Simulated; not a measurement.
**Input and output of a self-consistent single point for HfO2 (P4_2/nmc, 6 atoms in the cell) (unnamed code)**

Level of theory: PBE0, PAW files made with PBE (plane waves; the unnamed code).

The input file:

Unnamed-code input:
```yaml
# HfO2
crystal:
  lattice:
    - [3.580791, 0.000000, 0.000000]
    - [0.000000, 3.580791, 0.000000]
    - [0.000000, 0.000000, 5.204960]
  atoms:
    - { symbol: Hf, position: [0.500000, 0.500000, 0.500000] }
    - { symbol: Hf, position: [0.000000, 0.000000, 0.000000] }
    - { symbol: O, position: [0.000000, 0.500000, 0.697210] }
    - { symbol: O, position: [0.000000, 0.500000, 0.197210] }
    - { symbol: O, position: [0.500000, 0.000000, 0.802790] }
    - { symbol: O, position: [0.500000, 0.000000, 0.302790] }
basis:
  ecutwfc: 420.0
kpoints:
  mp_grid: { grid: [5, 5, 4] }
hamiltonian:
  xc: pbe0
  pseudopotentials: { paw: { folder: ./paw }, kind: paw }
scf:
  occupations: { method: gaussian, width: 0.01 }
output:
  forces: true
  eigenvalues: true
  stress: true
```

Output, abridged:

```
WARN output.stress: scf.convergence.dr2_threshold = 1e-7 eV (the SCF's general default) is looser than the 6e-10 eV advised for a printed stress (1e-10 eV for …
WARN output.stress: scf.exx.energy_threshold = 1e-6 eV is looser than the 6e-8 eV advised for a stress under a hybrid functional (1e-8 eV for each atom of the …
WARN dft: RAYON_NUM_THREADS=1 ignored (pool sized by the plan → 1); use --threads N
Pseudopotentials: kind: paw
Pseudopotential: Hf, paw, valence charge 26
Pseudopotential: O, paw, valence charge 6
Crystal: 6 atoms, lattice volume = 66.738 Å³
Basis set: ecut = 420 eV, 1277 PW (Γ), exchange–correlation on 48×48×72 points (8 copies of the dense FFT grid, shifted against one another)
Bands: 46, of which v1, the nominal top of the filled ones, is band 38 counted from 1 (37 counted from 0)
Symmetry: 16 space group operations
Space group: P42/nmc (ITA 137), of the structure as read, at distance tolerance 4.1e-5 Å
k-points: 18 of 100
PAW frozen core: Hf, regenerated for the run's functional, and the local potential with it
PAW frozen core: O, regenerated for the run's functional, and the local potential with it
Initial density: superposition of atomic densities (chi_scale 0.1, normalization cell, long waves kept (reshape's long-wave potential 0.00 eV rms))
Initial wavefunctions: pseudopotential atomic-orbital guess
Eigensolver: davidson
Functional: x = pbe(κ = 0.804, μ = 0.2195149727645171), c = pbe(β = 0.06672455060314922), warm-up for x = 0.75 pbe(κ = 0.804, μ = 0.2195149727645171) + 0.25 exact, c = pbe(β = 0.06672455060314922)
   [... inner SCF lines left out ...]
SCF 1 stopped early in 6 iterations: F = -33724.717325 eV  dr2 = 1.34e-4
Functional: x = 0.75 pbe(κ = 0.804, μ = 0.2195149727645171) + 0.25 exact, c = pbe(β = 0.06672455060314922)
Exchange kernel: α = 0.2500, full range, Wigner–Seitz truncation, v(0) = 12118.3730 eV·Å³, q-mesh 5×5×4, nearest image of the exchange supercell L = 17.90 Å, …
SCF 2 stopped early in 7 iterations: F = -33720.780483 eV  dr2 = 1.98e-6
hybrid outer 1: dexx = +5.013e-2 eV, tail = 1.98e-3 eV
Exchange kernel: α = 0.2500, full range, Wigner–Seitz truncation, v(0) = 12118.3730 eV·Å³, q-mesh 5×5×4, nearest image of the exchange supercell L = 17.90 Å, …
SCF 3 converged in 5 iterations: F = -33720.779508 eV  dr2 = 1.20e-9
hybrid outer 2: dexx = +4.826e-6 eV, tail = 3.67e-7 eV, Δε = 6.98e-3 eV (about 3.11e-4 eV left of the loop's levels), ΔF = 3.51e-3 eV/Å (tail 2.03e-3)
Exchange kernel: α = 0.2500, full range, Wigner–Seitz truncation, v(0) = 12118.3730 eV·Å³, q-mesh 5×5×4, nearest image of the exchange supercell L = 17.90 Å, …
SCF 4 converged in 2 iterations: F = -33720.779507 eV  dr2 = 9.48e-10
hybrid outer 3: dexx = +5.089e-9 eV, tail = 2.70e-9 eV, Δε = 1.19e-4 eV (about 2.10e-5 eV left of the loop's levels), ΔF = 1.10e-4 eV/Å (tail 8.76e-5)
hybrid SCF converged: 3 outer / 14 inner (+6 warm-up), last move |dexx| = 5.09e-9 eV, tail = 2.70e-9 eV
Stability not checked (fock_operator)
Free energy (F): -33720.779507 eV
Frozen-core exchange: fock
Harris-Foulkes:  -33720.779507 eV  (|F-HF|=1.46e-10)
Internal energy: -33720.779507 eV  (E = F + TS)
E sigma→0 (E₀):  -33720.779507 eV
Fermi energy:    15.733868 eV
--- Per-component energies (eV) ---
  E_band       = -252.906669
  E_kinetic    = 1482.934828
  E_local      = -14152.501240  (includes V_loc(G=0)·N_el)
  E_nonlocal   = 305.291726
  E_hartree    = 6737.567406
  E_xc         = -629.463865
  E_vxc        = -673.279690  (∫ρ·V_xc dr)
  E_exx        = -340.933468  (= α·E_x^exact, valence–valence)
  E_paw        = -15870.066032  (= ΣΔE_a)
  E_vpaw       = -8.622893  (= ΣTr[D̂ρ^β])
  E_aug_tail   = 0.003081  (compensation charges beyond the density's cutoff)
  E_ewald      = -11255.735505
  E_core_change = 2.123563  (= ΣΔE_core)
  E_smearing   = -0.000000  (= −TS)
  E_closure    = -0.000001  (closes the sum)
  Σ components = -33720.779507   (vs F -33720.779507, Δ=-1.46e-11)
--- Forces (eV/Å), atoms counted from 1 ---
  atom   1  Hf     0.00000000     0.00000000     0.00000000
  atom   2  Hf     0.00000000     0.00000000     0.00000000
  atom   3  O      0.00000000     0.00000000     0.00782436
  atom   4  O      0.00000000     0.00000000     0.00782436
  atom   5  O      0.00000000     0.00000000    -0.00782436
  atom   6  O      0.00000000     0.00000000    -0.00782436
  max |Σ_I F_I| component: 0.00e0 eV/Å
--- Stress (GPa, compression-positive) ---
       -0.800338       0.000000       0.000000
        0.000000      -0.800338       0.000000
        0.000000       0.000000      -1.165552
  P = ⅓ Tr σ = -0.9221 GPa (-9.221 kbar)
  The stress holds the Pulay correction. Without it, at fixed plane waves, as pw.x and ABINIT print it: P = -1.2797 GPa
--- Band table (eV; the first three rows and the last of 18) ---
  k-point 0: bands = ["-50.7631", "-50.7445", "-18.4634", "-18.0477", "-18.0477", "-17.9562", "-17.9174", "-17.9174", "-7.5177", "-5.8482", "-5.4548", "-5.0426", "-0.6413", "-0.6413", "-0.6334", "-0.6311", "-0.6311", "-0.6185", "-0.6137", "-0.6038", [...]
  k-point 1: bands = ["-50.7604", "-50.7472", "-18.3954", "-18.0375", "-18.0289", "-18.0289", "-17.9368", "-17.9368", "-7.2489", "-5.8176", "-5.7307", "-5.1423", "-0.6395", "-0.6395", "-0.6338", "-0.6300", "-0.6300", "-0.6107", "-0.6048", "-0.6048", [...]
  k-point 2: bands = ["-50.7538", "-50.7538", "-18.2230", "-18.2230", "-17.9852", "-17.9852", "-17.9810", "-17.9810", "-6.5702", "-6.5702", "-5.4368", "-5.4368", "-0.6373", "-0.6373", "-0.6293", "-0.6293", "-0.6189", "-0.6189", "-0.6054", "-0.6054", [...]
  k-point 17: bands = ["-50.7427", "-50.7427", "-18.3247", "-18.3247", "-18.2917", "-18.2917", "-18.0604", "-18.0604", "-5.5598", "-5.5598", "-5.4371", "-5.4371", "-0.6492", "-0.6492", "-0.6392", "-0.6392", "-0.6288", "-0.6288", "-0.6242", [...]
```

The run converged, with 20 iterations in all over 4 SCF loops.

The starting cell comes from a database of computed structures (which also holds hypothetical and non-ambient phases and stackings), without a prior relaxation at this level. Its lattice was rescaled by a random factor within 2.5 % of one. Spin-orbit coupling is off. The unnamed code's pressure includes its estimate of the finite-basis (Pulay) stress.

Cost on one core of a shared machine: roughly 50 s.
